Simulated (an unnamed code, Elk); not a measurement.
An Elk input for a self-consistent single point of Rh (Fm-3m, 1 atom in the cell) (DFT, LDA (PW92), all-electron FP-LAPW, Elk's shipped species files, default APW+lo basis):

```
tasks
  0

rmtscf
  0.91

stype
  0

swidth
  0.00367493

maxscl
  100

scale
  5.034825115

avec
    0.0000000000    0.7071067812    0.7071067812
    0.7071067812    0.0000000000    0.7071067812
    0.7071067812    0.7071067812    0.0000000000

atoms
  1
  'Rh.in'
  1
  0.0000000000  0.0000000000  0.0000000000    0.0 0.0 0.0

ngridk
  15 15 15
```

**Question.** Give the unnamed-code input for the same structure, mesh, smearing and functional.

**Answer.** One input that does it (others would too):

Unnamed-code input:
```yaml
crystal:
  lattice:
    - [0.000000, 1.883955, 1.883955]
    - [1.883955, 0.000000, 1.883955]
    - [1.883955, 1.883955, 0.000000]
  atoms:
    - { symbol: Rh, position: [0.000000, 0.000000, 0.000000] }
basis:
  ecutwfc: 420.0 eV
kpoints:
  mp_grid:
    grid: [15, 15, 15]
hamiltonian:
  xc: lda
  pseudopotentials:
    paw: { folder: ./paw }
    kind: paw
scf:
  occupations:
    method: gaussian
    width: 0.1 eV
output:
  forces: true
  eigenvalues: true
  stress: true
```

Basis settings and potentials, where a program has them, do not carry over. This input uses DFT, LDA (PW92), plane waves, PAW files made with PBE. LDA parametrisations can differ slightly between programs.

The starting cell comes from a database of computed structures (which also holds hypothetical and non-ambient phases and stackings), without a prior relaxation at this level. Its lattice was rescaled by a random factor within 2.5 % of one.
